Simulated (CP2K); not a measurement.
A self-consistent single point of SiS₂ (Ibam, 6 atoms in the cell) with CP2K.

Method: CP2K with PBEsol, GPW, DZVP-MOLOPT-SR-GTH basis, GTH-PBE potentials (GTH_POTENTIALS).

```
SiS2
1.0
    6.47469     0.00000     0.00000
   -3.98745     5.10116     0.00000
    1.31706    -3.79912     5.07480
Si S
2 4
Cartesian
  1.86543   3.82587   0.00000
  0.62181   1.27529   0.00000
  3.44422   1.47760   3.46766
  0.36008  -0.17557   1.60714
  3.99660  -1.94867   4.63740
 -0.19231   3.25071   0.43740
```

Reference input (self-consistent single point, DFT PBE, GPW, DZVP-MOLOPT-SR-GTH basis, GTH-PBE potentials (GTH_POTENTIALS)): CUTOFF = 400 Ry; REL_CUTOFF = 60 Ry; SMEAR/METHOD = FERMI_DIRAC; ELECTRONIC_TEMPERATURE = 232.09 K; KPOINTS/SCHEME = MACDONALD 6 6 6 0.08333333333 0.08333333333 0.08333333333; XC_FUNCTIONAL = PBE; Si/BASIS_SET = DZVP-MOLOPT-SR-GTH-q4; Si/POTENTIAL = GTH-PBE-q4; S/BASIS_SET = DZVP-MOLOPT-SR-GTH-q6; S/POTENTIAL = GTH-PBE-q6; METHOD = GPW; EPS_DEFAULT = 1e-10. This run's input differs from it in these lines:

```diff
@@ -43,3 +43,6 @@
     &XC
-      &XC_FUNCTIONAL PBE
+      &XC_FUNCTIONAL
+        &PBE
+          PARAMETRIZATION PBESOL
+        &END PBE
       &END XC_FUNCTIONAL
```

The program printed (abridged):

```
 SCF WAVEFUNCTION OPTIMIZATION

  Step     Update method      Time    Convergence         Total energy    Change
     1 NoMix/Diag. 0.40E+00      -     1.15442074       -48.8375530818 -4.88E+01
     2 Broy./Diag. 0.40E+00      -     0.06528295       -48.4294535567  4.08E-01
     3 Broy./Diag. 0.40E+00      -     0.07305410       -48.6508440746 -2.21E-01
     4 Broy./Diag. 0.40E+00      -     0.00508195       -48.7766147297 -1.26E-01
     5 Broy./Diag. 0.40E+00      -     0.00130689       -48.7259736101  5.06E-02
     6 Broy./Diag. 0.40E+00      -     0.00137879       -48.7184103786  7.56E-03
   [... 4 lines left out ...]
    11 Broy./Diag. 0.40E+00      -     0.00001384       -48.7175972561  4.02E-04
    12 Broy./Diag. 0.40E+00      -     0.00000204       -48.7175804711  1.68E-05
    13 Broy./Diag. 0.40E+00      -     0.00000125       -48.7176046510 -2.42E-05
    14 Broy./Diag. 0.40E+00      -     0.00000059       -48.7176185502 -1.39E-05
  *** SCF run converged in    14 steps ***

  Overlap energy of the core charge distribution:               0.00000000057788
  Self energy of the core charge distribution:               -117.23419917875458
  Core Hamiltonian energy:                                     25.88014159295612
  Hartree energy:                                              53.91052015470473
  Exchange-correlation energy:                                -11.27408111972365
  Electronic entropic energy:                                  -0.00000000000000
  Fermi energy:                                                 0.11181162084820

  Total energy:                                               -48.71761855023949
  Total energy (extrapolated to T->0):                        -48.71761855023949

   [... lines left out ...]

 STRESS| Analytical stress tensor [bar]
 STRESS|                        x                   y                   z
 STRESS|      x       -2.92720290176E+04  -6.39315498907E+03   3.42006511251E+02
 STRESS|      y       -6.39315498907E+03  -3.92663837595E+04  -1.66836699540E+02
 STRESS|      z        3.42006511251E+02  -1.66836699540E+02  -2.65821632363E+04
 STRESS| 1/3 Trace                                            -3.17068586711E+04
```

The run converged in 14 iterations. Against the reference run the pressure goes from -2.56 to -3.17 GPa, the largest force goes from 0.764 to 0.718 eV/Å and the gap on the mesh goes from 2.740 to 2.686 eV.

The starting cell comes from a database of computed structures (which also holds hypothetical and non-ambient phases and stackings), without a prior relaxation at this level. Its lattice was rescaled by a random factor within 2.5 % of one. Values carry the incompleteness of an atom-centred basis. The potentials were made for another functional than the one used. With a pressure of about -3 GPa the cell is away from its equilibrium volume at this level.

Cost on one core of a shared machine: roughly 50 s.
